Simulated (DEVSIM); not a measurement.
Device: Cr/Ta2O5/n-Ge capacitor, at 300 K.

```tsv
layer (left to right)	material	thickness (nm)	Nd (cm⁻³)
1	Ta2O5	2.90	-
2	Ge	7200	6.9e15
```

Metal gate on the left, work function 4.5 eV. Fixed charge at the semiconductor interface -6.3e10 cm⁻² (in units of +e); interface traps 1e10 cm⁻² eV⁻¹, uniform in energy, neutral level at 0.3 of the gap above the valence band.

The device is made up for the run: typed textbook-type constants, with dimensions and the other settings drawn at random. Values at 300 K.

```tsv
parameter	Ta2O5	Ge
gap (eV)	4.4	0.664
affinity (eV)	3.3	4
permittivity	24	16
Nc (cm⁻³)	-	1.04e19
Nv (cm⁻³)	-	6e18
```

Model (solved in DEVSIM): 1D Poisson equation in equilibrium, Boltzmann statistics, complete ionisation; no quantum confinement or tunnelling. Metal contacts follow the ideal Schottky-Mott rule: no Fermi-level pinning, no interface dipoles.

Give the band bending (positive: bands bend down) and minority sheet density.


| Vg (V) | ψs (V) | minority carriers (cm⁻²) |
|---|---|---|
| -0.15 | -0.442 | 7.0e11 |
| 0 | -0.308 | 1.2e10 |
| 0.15 | -0.159 | 1.1e8 |
| 0.3 | -0.012 | < 1e8 |
| 0.45 | 0.124 | < 1e8 |
